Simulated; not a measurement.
Start of a relaxation of (Ga,In)P alloy cell GaIn7P8 (zinc blende start), prepared with a machine-learned potential:

```xyz
32
Lattice="-5.8951 5.8950 5.8951 5.8953 -5.8950 5.8953 5.8951 5.8950 -5.8951" Properties=species:S:1:pos:R:3 pbc="T T T"
In     5.8622     2.9698    -2.9818
In     5.9091    -0.0680     0.0140
Ga     5.9221    -2.9646     2.9208
In     2.9336     5.8270    -2.9615
In    -0.0563     0.0003    -0.0114
In     2.9133     2.9698    -0.0329
In     3.0039     0.0003     2.9590
In     5.8604     2.9245     2.9826
In     2.9826    -2.9705     5.8604
In    -0.0114     5.8953    -0.0563
In     0.0343     2.9698     2.9806
In     2.9590     5.8953     3.0039
In     0.0524     0.0645     5.9475
Ga     2.9208     2.9304     5.9221
In    -2.9998     5.9595     2.8953
In    -2.9145     2.9698     5.9294
P      1.4692    -1.4621     4.4205
P      7.3690     1.4688     1.4739
P      1.3800     4.3442    -1.5629
P     -1.4789     1.4576     4.4161
P      1.4738     1.4554     1.4738
P      4.4205     4.4329     1.4692
P      4.3244     1.5525     4.5185
P     -4.4166     4.4329     4.4222
P     -1.4729     4.4329     1.4784
P      1.4738     7.3504     1.4738
P      1.5677     4.3442     4.5105
P      4.5185    -4.3425     4.3244
P      1.4739     1.6487     7.3690
P      4.3322     4.3442    -4.5151
P      4.4266     1.4576    -1.4685
P      4.5105    -1.5508     1.5677
```

All values below come from PBE (plane waves to 420 eV, PAW). Scalar-relativistic, without spin–orbit coupling. Its k-point mesh 3×3×3, Fermi–Dirac width 0.01 eV.

Held fixed: nothing of the cell; free forces relaxed under 0.03 eV/Å.

### Question
What does it relax into, and how much energy is released?

### Answer
The energy falls by 0.057 eV, and the end has space group Fmm2, which the start had and the run cannot lower.

```xyz
32
Lattice="-5.8982 5.9039 5.8982 5.9022 -5.9039 5.9022 5.8982 5.9039 -5.8982" Properties=species:S:1:pos:R:3 pbc="T T T"
In     5.8716     2.9482    -2.9750
In     5.9301    -0.0494     0.0319
Ga     5.9289    -2.9436     2.9244
In     2.9192     5.8545    -2.9790
In    -0.0224     0.0002    -0.0306
In     2.9232     2.9482    -0.0266
In     2.9735     0.0002     2.9817
In     5.8714     2.9555     2.9819
In     2.9819    -2.9484     5.8714
In    -0.0306     5.9041    -0.0224
In     0.0279     2.9482     2.9777
In     2.9817     5.9041     2.9735
In     0.0248     0.0504     5.9229
Ga     2.9244     2.9602     5.9289
In    -2.9718     5.9543     2.9263
In    -2.9205     2.9482     5.9261
P      1.4569    -1.4715     4.4249
P      7.3757     1.4916     1.4776
P      1.3795     4.3598    -1.5519
P     -1.4918     1.4483     4.4064
P      1.4756     1.4491     1.4756
P      4.4249     4.4324     1.4569
P      4.3259     1.5621     4.5274
P     -4.4040     4.4324     4.4243
P     -1.4738     4.4324     1.4942
P      1.4756     7.3529     1.4756
P      1.5716     4.3598     4.5030
P      4.5274    -4.3418     4.3259
P      1.4776     1.6403     7.3757
P      4.3463     4.3598    -4.5187
P      4.4429     1.4483    -1.4553
P      4.5030    -1.5441     1.5716
```
